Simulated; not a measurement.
A relaxed cell of amorphous silicon (Si₁₉₂) (2.40 g/cm³) is scaled in volume and its atoms relax again. All values below come from PBE, scalar-relativistic without spin-orbit coupling (plane waves to 420 eV, PAW). Sampling: the zone centre alone; Fermi-Dirac width 0.05 eV; no spin polarisation. One k-point is coarse where levels lie close to the Fermi energy, as here: force components can move by up to about 0.15 eV/Å on a denser mesh.

A CHGNet melt-quench gave the starting glass, which DFT then relaxed. The hot cell started wider than the set density and was brought back towards it in steps. It is the lowest in DFT energy of 4 quenches. It is a model cell: composition and starting density were chosen by hand, and all elements were melted together. No dispersion term was used. Its density started from a set value of 2.40 and ended at 2.40 g/cm³. The simulated quench (nominally 120 K/ps over its main leg) is rapid and tends to freeze in more defects than a deposited or slowly cooled glass has. One small periodic cell is one sample of the glass; other quenches scatter about these values. The volume was held where the preparation left it and the shape relaxed, at a PBE pressure of 3.0 GPa. Stress components at the zone centre reach 3.0 GPa. On a 2×2×2 Γ-centred mesh force components of up to 0.15 eV/Å stay, since the relaxation ran on the zone centre alone.

Bonds are counted up to Si-Si 2.64 Å.

Unscaled, the mean coordination (metal atoms count anions alone where O, N, F or Cl are present) is Si 4.01.

**Question.** Give density, energy change, pressure and coordination after each scaling.

**Answer.** 
```tsv
volume change	density (g/cm3)	energy change (meV/atom)	pressure (GPa)	coordination Si
-9 %	2.63	+41	7.6	4.25
-3 %	2.47	+13	4.9	4.08
```
